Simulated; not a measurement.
PBE against r2SCAN: ZrN, uniaxial strain ε_xx = +2.53 %

The reference is ZrN in the rock salt structure (space group Fm-3m, No. 225; a = 4.5951 Å; relaxed with 0.1 eV smearing). Axes: x, y, z lie along the cube axes.

(Cell as relaxed with PBE.)

Levels (PAW): PBE (420 eV, scalar-relativistic without spin-orbit coupling); r2SCAN (500 eV, no SOC).

Each level relaxes its own structure.

```tsv
base	PBE	r2SCAN
volume per atom	12.13 Å³	12.06 Å³
lattice parameter a	4.595 Å	4.586 Å
band gap	zero	zero
```

Modification: uniaxial strain ε_xx = +2.53 %, all other strain components held at zero, atoms relaxed at fixed cell.

```json
[
 {"quantity": "stress (xx, yy, zz, yz, xz, xy; compression positive)", "PBE": "(-11.5, -2.6, -2.6, 0.0, 0.0, 0.0) GPa", "r2SCAN": "[?]"},
 {"quantity": "shortest interatomic distance", "PBE": "2.298 Å", "r2SCAN": "[?]"},
 {"quantity": "energy relative to the base (free energy F)", "PBE": "+12 meV/atom", "r2SCAN": "[?]"}
]
```

Q: What does r2SCAN give?

A: 
- stress (xx, yy, zz, yz, xz, xy; compression positive), r2SCAN: (-12.0, -2.8, -2.8, 0.0, 0.0, 0.0) GPa
- shortest interatomic distance, r2SCAN: 2.293 Å
- energy relative to the base (free energy F), r2SCAN: +12 meV/atom

PBE's shortest interatomic distance lies 0.0043 Å above r2SCAN's (0.2 %); the two agree on the energy relative to the base. Neither level is exact; r2SCAN is the comparison here, not a measurement.

Whether these cells are dynamically stable was not tested. All final runs are without spin polarisation. An odd electron count without spin: ZrN.
